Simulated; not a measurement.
# CaF2 under a change: 2 layers

Consider CaF₂ in the fluorite structure (space group Fm-3m, No. 225; a = 5.4391 Å). Axes: x, y, z lie along the cube axes.

Now apply this change: a free-standing slab of 2 layers (6 atoms, 3 a layer) is cut normal to [111], with 15 Å of vacuum and the in-plane cell held at bulk.

Level of theory: DFT with r2SCAN, PAW potentials and a 500 eV plane-wave cutoff, scalar-relativistic without spin-orbit coupling. Settings: 10×10×1 k-points, 0.05 eV Fermi–Dirac smearing, for the changed cell.

| quantity | base | changed | shift |
|---|---|---|---|
| layer's space group (with vacuum) | – | P-3m1 (No. 164) | – |
| band gap | 8.03 eV | 7.50 eV | -0.53 eV |
| gap character | – | indirect, from a point on the Γ–M line (0.83 of the way to M) → Γ | – |
| smallest direct gap | 8.29 eV | 7.70 eV | -0.595 eV |
| excess energy per area of both faces (slab less bulk energy over the cell's area: twice a surface energy) | – | 0.99 J/m² | – |
| change of the spacing d12 from its bulk value of 0.785 Å | – | +1.6 % | – |
| change of the spacing d23 from its bulk value of 0.785 Å | – | +1.4 % | – |

Final structure:

```yaml
crystal:
  lattice:
    - [3.84606, 0.00000, 0.00000]
    - [1.92303, 3.33078, 0.00000]
    - [0.00000, 0.00000, 19.71044]
  atoms:
    - { symbol: F, position: [0.66667, 0.16667, 0.38040] }
    - { symbol: Ca, position: [0.33333, 0.83333, 0.42087] }
    - { symbol: F, position: [0.00000, 0.50000, 0.46128] }
    - { symbol: F, position: [0.33333, 0.83333, 0.53872] }
    - { symbol: Ca, position: [0.00000, 0.50000, 0.57913] }
    - { symbol: F, position: [0.66667, 0.16667, 0.61960] }
```

Slab and bulk use different k-meshes, which limits the precision of the excess energy. No phonon test of stability was made. k-point labels follow each cell's own Brillouin zone.
